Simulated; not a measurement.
What tensor shear ε_xy = +0.29 % does to Cu

Take Cu in the fcc (Cu type) structure (space group Fm-3m, No. 225; a = 3.6299 Å; relaxed with 0.1 eV smearing) as the base. Axes: x, y, z lie along the cube axes.

Now apply this change: a pure shear with ε_xy = ε_yx = 0.0029, atoms relaxed at fixed cell.

Computed with PBE (PAW, scalar-relativistic without spin-orbit coupling). k-mesh 31×31×31 (Γ-centred); smearing 0.1 eV (Fermi–Dirac).

```tsv
quantity	base	changed	shift
volume per atom	11.96 Å³	11.96 Å³	0.00 Å³
energy relative to the base (free energy F)	0 meV/atom	+0.1 meV/atom	+0.1 meV/atom
band gap	zero	zero	–
stress (xx, yy, zz, yz, xz, xy; compression positive)	–	(0.0, 0.0, 0.0, 0.0, 0.0, -0.5) GPa	–
```

Final structure:

```yaml
crystal:
  lattice:
    - [0.00526, 1.81494, 1.81494]
    - [1.81494, 0.00526, 1.81494]
    - [1.82020, 1.82020, 0.00000]
  atoms:
    - { symbol: Cu, position: [0.00000, 0.00000, 0.00000] }
```

The cells carry an imposed strain or load. Whether these cells are dynamically stable was not tested. The final runs are not spin-polarised.
